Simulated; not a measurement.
Partial pair distribution functions of a relaxed model of amorphous Si$_{24}$O$_{49}$Ba, broadened by 0.06 Å; density 2.35 g/cm³. Level of theory: PBE, scalar-relativistic without spin-orbit coupling (plane waves to 420 eV, PAW).

It comes from a melt-quench run on a machine-learned potential (CHGNet), relaxed afterwards by DFT. O atoms were pushed apart under 1.9 Å during the dynamics, to hinder bonds among them. The hot cell started wider than the set density and was brought back towards it in steps. It is the lowest in DFT energy of 2 quenches. It is a model cell: composition and starting density were chosen by hand, and all elements were melted together. No dispersion term was used. Its density started from a set value of 2.35 and ended at 2.35 g/cm³. The simulated quench (nominally 320 K/ps over its main leg) is rapid and tends to freeze in more defects than a deposited or slowly cooled glass has. The cell has 74 atoms and samples the disorder only roughly; it holds a single Ba, so the O-Ba curve shows the surroundings of one site, not an average over many. This Ba has few close O atoms, at shorter distances than is usual in barium silicates, and the first Si-Si peak lies at a shorter distance than in real silica glass; take both as features of this model, not as typical of the glass. The volume was held where the preparation left it and the shape relaxed, at a PBE pressure of 1.5 GPa. Stress components on the final sampling reach 1.6 GPa.

```csv
r (Å),g Si-O,g O-Ba,g Si-Si,g O-O
1.35,0.00,0.00,0.00,0.00
1.45,0.29,0.00,0.00,0.00
1.55,7.14,0.00,0.00,0.00
1.65,16.53,0.00,0.00,0.00
1.75,3.39,0.00,0.00,0.00
1.85,0.06,0.00,0.00,0.00
1.95,0.00,0.00,0.00,0.00
2.05,0.00,0.00,0.00,0.00
2.15,0.00,0.02,0.00,0.00
2.25,0.00,1.03,0.00,0.00
2.35,0.00,3.81,0.00,0.06
2.45,0.00,1.64,0.00,0.93
2.55,0.04,0.07,0.02,3.44
2.65,0.15,0.00,0.68,5.58
2.75,0.24,0.00,3.03,4.24
2.85,0.39,0.00,3.92,1.58
2.95,0.34,0.00,3.26,0.43
3.05,0.51,0.07,2.65,0.33
3.15,0.76,1.45,1.88,0.70
3.25,0.89,2.30,1.25,0.60
3.35,0.81,1.22,0.19,0.52
3.45,0.86,0.20,0.10,0.56
3.55,1.17,0.65,0.29,0.51
3.65,1.16,1.06,0.09,0.60
3.75,1.24,1.59,0.01,0.68
3.85,1.11,1.67,0.12,0.59
3.95,1.50,0.21,0.30,0.68
4.05,2.03,0.03,0.42,0.65
4.15,2.21,0.49,0.65,0.82
4.25,1.84,1.54,0.90,0.87
4.35,1.16,2.62,0.99,0.91
4.45,0.69,1.56,1.26,1.04
4.55,0.52,1.05,1.47,1.28
4.65,0.72,0.36,1.41,1.26
4.75,0.72,0.43,1.21,1.20
4.85,0.70,1.34,1.27,1.02
4.95,0.68,1.71,1.03,1.25
```

Within 1.90 Å each Si has 4.00 O neighbours on average.
